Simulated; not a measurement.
A structure of bcc W (1 1 0) on monoclinic HfO2 (0 1 0) (film strained to the substrate, started from cuts of the bulks and a machine-learned relaxation; slabs Hf10O24 and W16, which can lie off the formulas) off equilibrium:

```yaml
crystal:
  lattice:
    - [5.35245, 0.00000, -0.00329]
    - [0.86626, 5.08831, 0.09900]
    - [0.50088, 0.90968, 23.88441]
  atoms:
    - { symbol: Hf, position: [0.27182, 0.31898, 0.11234] }
    - { symbol: Hf, position: [0.69022, 0.76255, 0.09594] }
    - { symbol: Hf, position: [0.17834, 0.73544, 0.22108] }
    - { symbol: Hf, position: [0.76589, 0.28309, 0.20280] }
    - { symbol: O, position: [0.11498, 0.08232, 0.17144] }
    - { symbol: O, position: [0.85018, 0.01685, 0.04527] }
    - { symbol: O, position: [0.35047, 0.01489, 0.05785] }
    - { symbol: O, position: [0.61064, 0.08996, 0.14513] }
    - { symbol: O, position: [0.01416, 0.51613, 0.05412] }
    - { symbol: O, position: [0.94738, 0.57382, 0.15825] }
    - { symbol: O, position: [0.44571, 0.57855, 0.15945] }
    - { symbol: O, position: [0.51995, 0.50418, 0.05307] }
    - { symbol: Hf, position: [0.26525, 0.25229, 0.32906] }
    - { symbol: Hf, position: [0.67836, 0.70522, 0.31141] }
    - { symbol: Hf, position: [0.17474, 0.67339, 0.43809] }
    - { symbol: Hf, position: [0.76501, 0.22267, 0.41923] }
    - { symbol: O, position: [0.11813, 0.02354, 0.39020] }
    - { symbol: O, position: [0.82821, 0.93425, 0.25173] }
    - { symbol: O, position: [0.32721, 0.92502, 0.28172] }
    - { symbol: O, position: [0.61708, 0.03210, 0.35930] }
    - { symbol: O, position: [0.99960, 0.44406, 0.26814] }
    - { symbol: O, position: [0.94310, 0.51481, 0.37368] }
    - { symbol: O, position: [0.44221, 0.51376, 0.37568] }
    - { symbol: O, position: [0.49943, 0.44414, 0.26526] }
    - { symbol: Hf, position: [0.27168, 0.19845, 0.54439] }
    - { symbol: Hf, position: [0.67749, 0.63524, 0.52868] }
    - { symbol: O, position: [0.06500, 0.04014, 0.60830] }
    - { symbol: O, position: [0.82421, 0.87633, 0.46928] }
    - { symbol: O, position: [0.32329, 0.86066, 0.49979] }
    - { symbol: O, position: [0.58860, 0.92318, 0.58562] }
    - { symbol: O, position: [0.99497, 0.37881, 0.48322] }
    - { symbol: O, position: [0.97572, 0.50240, 0.58328] }
    - { symbol: O, position: [0.46902, 0.42711, 0.58772] }
    - { symbol: O, position: [0.49418, 0.38062, 0.48024] }
    - { symbol: W, position: [0.17230, 0.87763, 0.68379] }
    - { symbol: W, position: [0.64810, 0.87261, 0.67286] }
    - { symbol: W, position: [0.95748, 0.36255, 0.66401] }
    - { symbol: W, position: [0.46020, 0.37972, 0.67544] }
    - { symbol: W, position: [0.80501, 0.09672, 0.76910] }
    - { symbol: W, position: [0.30725, 0.09855, 0.77410] }
    - { symbol: W, position: [0.55512, 0.59538, 0.77256] }
    - { symbol: W, position: [0.04979, 0.58800, 0.77153] }
    - { symbol: W, position: [0.42982, 0.31457, 0.87213] }
    - { symbol: W, position: [0.93020, 0.31575, 0.86963] }
    - { symbol: W, position: [0.18066, 0.81471, 0.87146] }
    - { symbol: W, position: [0.68006, 0.81504, 0.86935] }
    - { symbol: W, position: [0.03991, 0.53264, 0.96822] }
    - { symbol: W, position: [0.53348, 0.54363, 0.96824] }
    - { symbol: W, position: [0.82177, 0.03204, 0.96462] }
    - { symbol: W, position: [0.32254, 0.03809, 0.97123] }
```

Level of theory: PBE (plane waves to 420 eV, PAW). Spin–orbit coupling is left out; the runs are not spin-polarised. Its k-point mesh 5×5×1, Fermi–Dirac width 0.05 eV.

What forces act on the atoms (eV/Å, in the order given), and what is the pressure?


```csv
atom,Fx,Fy,Fz
Hf1,-0.187,0.202,0.400
Hf2,0.300,-0.027,0.184
Hf3,0.207,-0.202,0.160
Hf4,-0.129,0.188,0.184
O5,0.036,-0.088,-0.009
O6,0.046,0.360,-2.419
O7,-0.193,-0.056,-2.048
O8,-0.111,-0.246,-0.077
O9,-0.065,0.004,-2.058
O10,-0.008,0.069,-0.125
O11,0.183,-0.020,-0.080
O12,-0.099,-0.082,-1.865
Hf13,-0.133,0.208,0.055
Hf14,0.144,-0.205,0.092
Hf15,0.107,-0.125,-0.131
Hf16,-0.131,0.178,-0.160
O17,-0.024,-0.130,0.048
O18,0.030,0.179,-0.121
O19,-0.017,0.120,-0.029
O20,0.020,-0.118,-0.049
O21,-0.084,-0.046,-0.066
O22,0.080,0.044,-0.019
O23,0.120,0.077,0.089
O24,-0.091,-0.077,-0.120
Hf25,-0.495,-0.034,-0.515
Hf26,0.319,-0.048,-0.469
O27,-0.431,-0.282,1.845
O28,-0.101,0.062,-0.014
O29,0.128,0.243,0.082
O30,0.078,0.113,1.803
O31,0.045,-0.113,0.117
O32,-0.055,-0.038,1.329
O33,0.135,0.008,2.242
O34,-0.125,-0.052,0.282
W35,0.268,-1.146,-1.219
W36,1.007,0.458,-1.727
W37,0.313,1.073,-1.549
W38,-1.023,-0.049,-1.366
W39,-0.043,-0.153,1.311
W40,-0.330,-0.274,-0.359
W41,0.105,-0.338,0.471
W42,0.297,0.359,0.586
W43,0.000,0.054,-0.832
W44,0.031,-0.020,-0.375
W45,-0.016,0.010,-0.845
W46,-0.146,0.104,-0.302
W47,0.102,0.195,1.757
W48,0.332,-0.493,1.544
W49,-0.203,0.326,2.607
W50,-0.191,-0.173,1.760
```

Pressure: 2.85 GPa.
